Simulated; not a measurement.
Here is the system:

```xyz
6
Lattice="4.8411 0.0000 0.0000 0.0000 4.8411 0.0000 0.0000 0.0000 3.2297" Properties=species:S:1:pos:R:3 pbc="T T T"
Sn     0.0000     0.0000     0.0000
Sn     2.4206     2.4206     1.6149
O      1.4866     1.4866     0.0000
O      3.3545     3.3545     0.0000
O      3.9072     0.9340     1.6149
O      0.9340     3.9072     1.6149
```

The numbers are results of PBE, rigid bands (plane waves, PAW, scalar-relativistic), not measurements. Condition of this run: hydrostatic pressure of -6 GPa (compression positive) (the target of the relaxation). Geometry: cell and atoms relaxed with PBEsol, then loaded as said.

**Question.** What conductivity effective mass do dilute holes have at 300 K?

**Answer.** 1.48 (x), 1.48 (y), 2.2 (z) mₑ.

**Question.** What conductivity effective mass do dilute electrons have at 300 K?

**Answer.** 0.184 (x), 0.184 (y), 0.166 (z) mₑ.

**Question.** And the band gap?

**Answer.** 0.68 eV at this level; semilocal functionals usually fall short of the measured gap.

Rigid bands, one relaxation time for all states, no polarons. Spin-orbit coupling is left out; where it splits the top of the valence band it changes the hole mass and lowers the gap by about a third of the splitting. Geometry: cell and atoms relaxed with PBEsol.
